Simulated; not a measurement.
# Convergence series on the (001) slab of Re (cut from a parent of space group no. 194; 4 atoms in the cell)

```xyz
4
Lattice="2.7371 0.0000 0.0000 -1.3686 2.3704 0.0000 0.0000 0.0000 22.7103" Properties=species:S:1:pos:R:3 pbc="T T T"
Re     0.0000     1.5803     8.0000
Re     1.3686     0.7901    10.2367
Re     0.0000     1.5803    12.4735
Re     1.3686     0.7901    14.7103
```

Method: PBEsol, PAW files made with PBE (plane waves).

The starting cell comes from a database of computed structures (which also holds hypothetical and non-ambient phases and stackings), without a prior relaxation at this level. The slab is cut from that crystal, and its faces are unrelaxed. Its lattice was rescaled in the plane by a random factor within 2.5 % of one. Spin polarisation is off. In the base run, forces exceed 1 eV/Å.

Held fixed: kpoints.mp_grid.grid = 9 9 1; hamiltonian.xc = pbesol; hamiltonian.pseudopotentials = {kind: paw} (the program's default PAW files); scf.occupations.method = fermi_dirac; scf.occupations.width = 0.05 eV.

ΔF is the free energy per atom less that of the last row (28.0).

| vacuum between outermost atoms (Å) | ΔF (meV/atom) | largest force (eV/Å) | plane waves | iterations |
|---|---|---|---|---|
| 3.0 | -365.0 | 1.161 | 1239 | 8 |
| 4.0 | -100.9 | 1.466 | 1373 | 10 |
| 5.0 | -18.3 | 1.451 | 1485 | 9 |
| 6.0 | -3.2 | 1.416 | 1609 | 9 |
| 8.0 | -0.21 | 1.419 | 1891 | 9 |
| 10.0 | -0.03 | 1.419 | 2137 | 9 |
| 12.0 | -0.02 | 1.419 | 2385 | 9 |
| 15.0 | -0.01 | 1.420 | 2767 | 9 |
| 16.0 | -0.01 | 1.419 | 2889 | 9 |
| 18.0 | -0.02 | 1.419 | 3149 | 9 |
| 22.0 | -0.02 | 1.419 | 3653 | 9 |
| 28.0 | 0.00 | 1.419 | 4455 | 9 |

Energy within 5 meV/atom of the last row: from vacuum between outermost atoms (Å) = 6.0 on; the one before it is off by 18 meV/atom.

Largest force within 0.01 eV/Å of the last row: from vacuum between outermost atoms (Å) = 6.0 on; the one before it is off by 0.032 eV/Å. The value it settles on is 1.419 eV/Å at this level of theory and with the other settings as held.

Keys are those of the program.
